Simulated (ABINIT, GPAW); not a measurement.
An ABINIT input for a self-consistent single point of AgGaSe2 (I-42d, 8 atoms in the cell) (DFT, PBE, plane waves, norm-conserving pseudopotentials (PseudoDojo nc-sr-05 PBE standard)):

```
# AgGaSe2, PseudoDojo nc-sr-05 PBE standard
pp_dirpath "./"
pseudos "Ga.upf, Ag.upf, Se.upf"
acell 12.8384326459 12.8384326459 12.8384326459
rprim
        -0.4344064297    0.4344064297    0.7890387238
         0.4344064297   -0.4344064297    0.7890387238
         0.4344064297    0.4344064297   -0.7890387238
natom 8
ntypat 3
znucl 31 47 34
typat 1 1 2 2 3 3 3 3
xred
         0.5000000000    0.5000000000    0.0000000000
         0.2500000000    0.7500000000    0.5000000000
         0.0000000000    0.0000000000    0.0000000000
         0.7500000000    0.2500000000    0.5000000000
         0.8750000000    0.8350000000    0.4600000000
         0.1650000000    0.6250000000    0.0400000000
         0.3750000000    0.4150000000    0.5400000000
         0.5850000000    0.1250000000    0.9600000000
ecut 86 Ry
occopt 3
tsmear 0.02 eV
nband 79
kptopt 1
ngkpt 3 3 3
nshiftk 1
shiftk 0 0 0
nstep 100
tolvrs 1.0e-10
prtwf 0
prtden 0
prtvol 1
enunit 2
```

Q: Give the GPAW input for the same structure, mesh, smearing and functional.

A: One input that does it (others would too):

```python
from ase import Atoms
from ase.units import GPa
from gpaw import GPAW

atoms = Atoms(['Ga', 'Ga', 'Ag', 'Ag', 'Se', 'Se', 'Se', 'Se'],
              cell=[[-2.951273, 2.951273, 5.360576],
                    [2.951273, -2.951273, 5.360576],
                    [2.951273, 2.951273, -5.360576]],
              scaled_positions=[[0.500000, 0.500000, 0.000000],
                                [0.250000, 0.750000, 0.500000],
                                [0.000000, 0.000000, 0.000000],
                                [0.750000, 0.250000, 0.500000],
                                [0.875000, 0.835000, 0.460000],
                                [0.165000, 0.625000, 0.040000],
                                [0.375000, 0.415000, 0.540000],
                                [0.585000, 0.125000, 0.960000]],
              pbc=True)

calc = GPAW(mode={'name': 'pw', 'ecut': 600},
            xc='PBE',
            kpts=(3, 3, 3),
            occupations={'name': 'fermi-dirac', 'width': 0.02},
            nbands=-8,
            convergence={'forces': 0.001, 'bands': -6},
            symmetry={'symmorphic': False, 'tolerance': 0.0005},
            maxiter=100)

atoms.calc = calc

energy = atoms.get_potential_energy()
print('Energy (eV):', round(energy, 6))
forces = atoms.get_forces()
print('Forces (eV/Ang):')
print(forces.round(5))
stress = atoms.get_stress()
print('Stress (GPa, Voigt):', (stress / GPa).round(4))
```

Basis settings and potentials, where a program has them, do not carry over. This input uses DFT PBE, plane waves, GPAW PAW datasets PBE (gpaw-data 1.0.1).

The starting cell has typed, rounded lattice constants, without a prior relaxation at this level. Its lattice was rescaled by a random factor within 2.5 % of one.
